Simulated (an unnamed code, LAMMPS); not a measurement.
Σ33 (554) [1-10] symmetric tilt, annealed from start 1, in Si (diamond structure)

Cell 31.42 × 15.47 × 26.22 Å, Si624, 624 atoms. Prepared with modified Tersoff potential of Kumagai et al. (Si.tersoff.mod) in LAMMPS: 40 ps at 1250 K, cooling over 40 ps and minimisation with the cell free along the normal, at the potential's lattice parameter; then scaled to the PBE one. 

That structure was relaxed on with PBE, support functions at accuracy medium on the grid of 420 eV (unnamed code). Basis: localised support functions (accuracy medium) on a full density matrix. k-points: zone centre alone; occupations: Fermi-Dirac, 0.020 eV; spin polarisation not allowed. Scalar-relativistic, no spin-orbit coupling.

The relaxation was stopped after a set number of steps, with force components up to 0.341 eV/Å left.

What does DFT change in the classical structure?

The energy falls by 12.1 meV an atom over 14 steps; atoms move by 0.186 Å root mean square, 1.26 Å at most.
```
quantity                                                     classical minimum  after DFT steps
-----------------------------------------------------------  -----------------  ---------------
4-fold atoms (%)                                                          94.7             98.1
5-fold atoms (%)                                                           4.8              1.9
6-fold atoms (%)                                                           0.5              0.0
spread of bond angles (°)                                                  9.2              7.3
energy over the crystal(s), each by its own level (eV/atom)              0.077            0.071
```
